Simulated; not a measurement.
```
CELL_PARAMETERS angstrom
      0.00512     1.76587     1.76587
      1.76587     0.00512     1.76587
      1.77099     1.77099     0.00000
ATOMIC_POSITIONS crystal
  C  0.00009 0.00009 0.99991
  C  0.24991 0.24991 0.25009
```

No spin polarisation.

Level of theory: LDA, no spin-orbit coupling. Settings: 16×16×16 k-points, 0.05 eV Fermi–Dirac smearing.

Problem. What is the computed gap character?

Solution. Indirect, Γ → Γ–X (roughly three quarters of the way along, to the nearest point of a coarse k-path).

Problem. Estimate the pressure (mean of the normal stresses, compression positive).

Solution. Zero to within the residual stress of the relaxation (computed: 0.01 GPa). The unstrained cell was relaxed at this level, and a small shear hardly changes the volume.

The cells carry an imposed strain or load. No phonon test of stability was made. The cell was made from C in the diamond structure (space group Fd-3m, No. 227) by this change: tensor shear ε_xy = +0.29 %.
